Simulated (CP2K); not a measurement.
Input and output of a relaxation of the atoms for CaF2 (fluorite, 3 atoms in the cell; the displaced Ca lowers the starting symmetry to I4mm) (CP2K).

Level of theory: CP2K with PBE, GPW, DZVP-MOLOPT-PBE-GTH basis, GTH-PBE potentials (POTENTIAL_UZH).

The change in words: one atom moved by 0.15 angstrom; EPS_SCF: 1e-06 → 1e-07; EXTRAPOLATION: default → USE_GUESS; MAX_FORCE: default → 1e-04; RMS_FORCE: default → 6e-05 (both in hartree/bohr). Reference geometry:
```yaml
crystal:
  lattice:
    - [3.88011, 0.00000, 0.00000]
    - [1.94005, 3.36027, 0.00000]
    - [1.94005, 1.12009, 3.16809]
  atoms:
    - { symbol: Ca, position: [0.00000, 0.00000, 0.00000] }
    - { symbol: F, position: [0.25000, 0.25000, 0.25000] }
    - { symbol: F, position: [0.75000, 0.75000, 0.75000] }
```

Reference input (self-consistent single point, DFT PBE, GPW, DZVP-MOLOPT-PBE-GTH basis, GTH-PBE potentials (POTENTIAL_UZH)): CUTOFF = 550 Ry; REL_CUTOFF = 50 Ry; SMEAR/METHOD = FERMI_DIRAC; ELECTRONIC_TEMPERATURE = 232.09 K; KPOINTS/SCHEME = MONKHORST-PACK 4 4 4; GAMMA_CENTERED = T; XC_FUNCTIONAL = PBE; Ca/BASIS_SET = DZVP-MOLOPT-PBE-GTH-q10; Ca/POTENTIAL = GTH-PBE-q10; F/BASIS_SET = DZVP-MOLOPT-PBE-GTH-q7; F/POTENTIAL = GTH-PBE-q7; METHOD = GPW. This run's input differs from it in these lines:

```diff
@@ -2,3 +2,3 @@
   PROJECT scf
-  RUN_TYPE ENERGY_FORCE
+  RUN_TYPE GEO_OPT
   PRINT_LEVEL MEDIUM
@@ -14,2 +14,3 @@
       EPS_DEFAULT 1E-10
+      EXTRAPOLATION USE_GUESS
     &END QS
@@ -22,3 +23,3 @@
       SCF_GUESS ATOMIC
-      EPS_SCF 1E-6
+      EPS_SCF 1E-7
       MAX_SCF 100
@@ -69,3 +70,3 @@
     &COORD
-      Ca       0.00000000     0.00000000     0.00000000
+      Ca       0.10606660     0.06123759    -0.08660302
       F        1.94005375     1.12009025     0.79202350
@@ -89,2 +90,18 @@
 &END FORCE_EVAL
+&MOTION
+  &GEO_OPT
+    OPTIMIZER BFGS
+    MAX_ITER 60
+    MAX_FORCE 1E-4
+    RMS_FORCE 6E-5
+  &END GEO_OPT
+  &PRINT
+    &CELL ON
+    &END CELL
+    &RESTART OFF
+    &END RESTART
+    &RESTART_HISTORY OFF
+    &END RESTART_HISTORY
+  &END PRINT
+&END MOTION
```

Output (repeated stretches shortened):

```
 SCF WAVEFUNCTION OPTIMIZATION

  Step     Update method      Time    Convergence         Total energy    Change
     1 NoMix/Diag. 0.40E+00      -     1.70435251       -85.5530171418 -8.56E+01
     2 Broy./Diag. 0.40E+00      -     0.08051542       -82.8877474817  2.67E+00
     3 Broy./Diag. 0.40E+00      -     0.02117279       -85.0813767054 -2.19E+00
     4 Broy./Diag. 0.40E+00      -     0.00303994       -85.3929884345 -3.12E-01
     5 Broy./Diag. 0.40E+00      -     0.00491081       -85.4034117568 -1.04E-02
     6 Broy./Diag. 0.40E+00      -     0.00379423       -85.5158526688 -1.12E-01
   [... 4 lines left out ...]
    11 Broy./Diag. 0.40E+00      -     0.00000418       -85.4879976539 -1.17E-05
    12 Broy./Diag. 0.40E+00      -     0.00000035       -85.4879885223  9.13E-06
    13 Broy./Diag. 0.40E+00      -     0.00000037       -85.4879818639  6.66E-06
    14 Broy./Diag. 0.40E+00      -     0.00000004       -85.4879828191 -9.55E-07
  *** SCF run converged in    14 steps ***

  Overlap energy of the core charge distribution:               0.00000000000000
  Self energy of the core charge distribution:               -206.12549311156059
  Core Hamiltonian energy:                                     54.54552043737780
  Hartree energy:                                              80.74367548311109
  Exchange-correlation energy:                                -14.65168562798504
  Electronic entropic energy:                                  -0.00000000000000
  Fermi energy:                                                 0.30284955454336

  Total energy:                                               -85.48798281905673
  Total energy (extrapolated to T->0):                        -85.48798281905673

                     Mulliken Population Analysis

   [... lines left out ...]
  Fermi energy:                                                 0.30353219094728
  Total energy:                                               -85.48944909505248
  Fermi energy:                                                 0.30360886666509
  Total energy:                                               -85.48993966006473
 ***                    GEOMETRY OPTIMIZATION COMPLETED                      ***
  Fermi energy:                                                 0.30360886666509
  Total energy:                                               -85.48993966006473
   [... lines left out ...]
       1     Ca       1          8.550623                              1.449377
       2     F        2          7.724689                             -0.724689
       3     F        2          7.724689                             -0.724689
 # Total charge                             24.000000                 -0.000000

 ENERGY| Total FORCE_EVAL ( QS ) energy [hartree]            -85.489939660064735
```

The run converged. 

Summary of the result:
| Quantity | Result |
|---|---|
| Free energy E − TS | -2326.2998 eV |
| Top of the valence band (on the code's own zero) | 2.10 eV |
| Gap on the k-point mesh | 7.24 eV |
| Pressure | 2.22 GPa |
| Largest force (vector length) | 0.002 eV/Å |
| Relaxation steps | 17 |

The starting cell has typed, rounded lattice constants, without a prior relaxation at this level. Its lattice was rescaled by up to half a per cent. For this run, on top of that: one atom moved by 0.15 angstrom. Values carry the incompleteness of an atom-centred basis.

Cost on one core of a shared machine: roughly 8 min.
